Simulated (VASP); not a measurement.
# Li2O: energy against volume

Li2O (antifluorite, Fm-3m, 8.218 Å³/atom and stress up to 0.01 GPa in the relaxed cell, cube axes along x, y and z) under an equal strain ε along all three axes. PBE in VASP (plane waves, PAW), 600 eV, 12×12×12 Γ-centred mesh, Gaussian smearing 0.05 eV; ions are relaxed, or left where forces stay under 0.02 eV/Å, within the symmetry of each cell.

Here V stands for volume and E for E less E0.

| volume (Å³/atom) | E less E0 (meV/atom) | pressure (GPa) |
|---|---|---|
| 7.5000 | ? | ? |
| 7.7343 | 9.99 | 5.61 |
| 7.8533 | 5.91 | 4.07 |
| 7.9735 | 2.91 | 2.63 |
| 8.0949 | 0.97 | 1.27 |
| 8.2176 | 0.00 | 0.00 |
| 8.3415 | 0.02 | -1.19 |
| 8.4666 | 0.94 | -2.31 |
| 8.5930 | 2.71 | -3.35 |
| 8.7206 | 5.35 | -4.33 |

Problem. Fit E against V with the third-order Birch-Murnaghan form, a cubic in V^(-2/3), and predict the withheld value at V = 7.5000.

Solution. With u = V^(-2/3) - 0.246, the rows have u = 0.009693, 0.007104, 0.004554, 0.002042, -0.000433, -0.002871, -0.005272, -0.007638, -0.009969. Least squares gives E = 0.108 + 258.31·u + 78575·u² - 4320·u³. Residuals (row less fit): 0.000, 0.003, -0.003, 0.007, -0.011, 0.006, 0.009, -0.011, 0.004; standard error 0.009 (degrees of freedom: 5). Its minimum lies at u = -0.001643, so V0 = (0.244357)^(-3/2) = 8.279. There d²E/du² = 157200 and d³E/du³ = -25920, so B0 = (4/9) × 8.279^(-7/3) × 157200 × 0.160218 = 80.7 GPa (the last factor turns the table's units into GPa), and B0' = 4 + (2/3) × 0.244357 × (-25920)/157200 = 4.0. B0' rests on the cubic coefficient alone and has a standard error of 0.1 from these residuals. At the withheld row, u = 0.014991, so E = 0.108 + 258.31 × 0.014991 + 78575 × 0.014991² - 4320 × 0.014991³ = 21.624 meV/atom. The calculation gives 21.61 meV/atom, 0.014 meV/atom below the prediction (0.1 % of the range of E in the table). The row lies outside the fitted rows, so this is an extrapolation. From the scatter of the fitted rows alone, a prediction at this place has a standard error of 0.045 meV/atom, so the miss is 0.3 times that.

The minimum of the energy, 8.279 Å³/atom, lies above the volume at which the computed pressure vanishes, 8.218 Å³/atom, where E0 is taken. This is the sign of Pulay stress from the finite plane-wave cutoff: the pressure column lies below -dE/dV, and the two volumes would agree in a converged basis. Other structures, which can take over under pressure, weren't tried. The same form fitted to the pressure column gives B0' = 4.0; series where the two differ by over 0.4 aren't shown. Rows are the converged runs of the series near zero and its far end, less any whose ions stayed unrelaxed beside relaxed ones; series whose fitted rows scatter by over a few per cent of the range, as at a crossing or softening among them, aren't shown in this form.
